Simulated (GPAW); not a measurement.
GPAW 25.7.0, DFT, PBE, plane waves, PAW datasets of gpaw-data 1.0.1: CsPbCl3, atoms displaced (from the phase in space group 221, mp-23037) (Cl3CsPb), 5 atoms. Basis and mesh were picked for this test and aren't claimed converged.

```
Property                                                               Value
-------------------------------------------  -------------------------------
cell                                         5.68, 5.68, 5.68 Å; 90, 90, 90°
distance to the nearest atom                                  2.82 to 3.97 Å
task                                                                     scf
mode.name                                                                 pw
mode.ecut                                                             350 eV
xc                                                                       PBE
k mesh                                                                 4×4×4
kpts.gamma                                                              true
occupations.name                                                 fermi-dirac
occupations.width                                                    0.02 eV
convergence.density (electrons an electron)                            1e-05
maxiter                                                                  150
parallel.kpt                                                               2
parallel.band                                                              1
parallel.domain                                                            1
parallel.sl_auto                                                       false
parallel.augment_grids                                                  true
eigensolver.name                                               dav (default)
eigensolver.niter                                                2 (default)
mixer.method                                              separate (default)
convergence.eigenstates (eV² an electron)                    4e-08 (default)
convergence.energy (eV an electron)                         0.0005 (default)
k-points after symmetry                                                   36
bands                                                                     26
electrons                                                                 44
plane waves                                                             2800
coarse grid                                                         25*25*25
symmetry operations                                                        1
```

One run each.

All on 2 ranks. Base settings, kept where nothing else is said: mixer.beta = 0.05 (default), mixer.nmaxold = 5 (default), mixer.weight = 50 (default), mixer.backend = pulay (default). The settings tried:
- mixer.beta = 0.3, mixer.nmaxold = 3, mixer.weight = 1
- mixer.beta = 0.4, mixer.nmaxold = 8, mixer.weight = 1
- mixer.beta = 0.1, mixer.nmaxold = 10
- the base settings
- mixer.beta = 0.1
- mixer.beta = 0.2, mixer.backend = fft
- mixer.beta = 0.1, mixer.nmaxold = 1
- mixer.beta = 0.2, mixer.backend = broyden
- mixer.beta = 0.6, mixer.nmaxold = 8, mixer.weight = 1
- mixer.nmaxold = 16, mixer.weight = 100
- mixer.beta = 0.2
- mixer.beta = 0.02, mixer.weight = 100
- mixer.beta = 0.4, mixer.nmaxold = 8, mixer.backend = broyden
- mixer.backend = broyden

### Question
Which settings need the fewest SCF iterations, which the most, and do any fail to converge?

### Answer
Fewest SCF iterations, with those close behind: mixer.beta = 0.6, mixer.nmaxold = 8, mixer.weight = 1 (11); mixer.beta = 0.4, mixer.nmaxold = 8, mixer.weight = 1 (11); mixer.beta = 0.4, mixer.nmaxold = 8, mixer.backend = broyden (12); mixer.beta = 0.2 (13); mixer.beta = 0.3, mixer.nmaxold = 3, mixer.weight = 1 (14); mixer.beta = 0.2, mixer.backend = fft (14). Most among those that reach the base run's result: mixer.beta = 0.1, mixer.nmaxold = 1 (85). All converged.

| setting | SCF iterations | end |
|---|---|---|
| mixer.beta = 0.6, mixer.nmaxold = 8, mixer.weight = 1 | 11 | converged |
| mixer.beta = 0.4, mixer.nmaxold = 8, mixer.weight = 1 | 11 | converged |
| mixer.beta = 0.4, mixer.nmaxold = 8, mixer.backend = broyden | 12 | converged |
| mixer.beta = 0.2 | 13 | converged |
| mixer.beta = 0.3, mixer.nmaxold = 3, mixer.weight = 1 | 14 | converged |
| mixer.beta = 0.2, mixer.backend = fft | 14 | converged |
| mixer.beta = 0.1, mixer.nmaxold = 10 | 16 | converged |
| mixer.beta = 0.2, mixer.backend = broyden | 18 | converged |
| mixer.beta = 0.1 | 19 | converged |
| mixer.nmaxold = 16, mixer.weight = 100 | 23 | converged |
| the base settings | 25 | converged |
| mixer.backend = broyden | 31 | converged |
| mixer.beta = 0.02, mixer.weight = 100 | 31 | converged |
| mixer.beta = 0.1, mixer.nmaxold = 1 | 85 | converged |
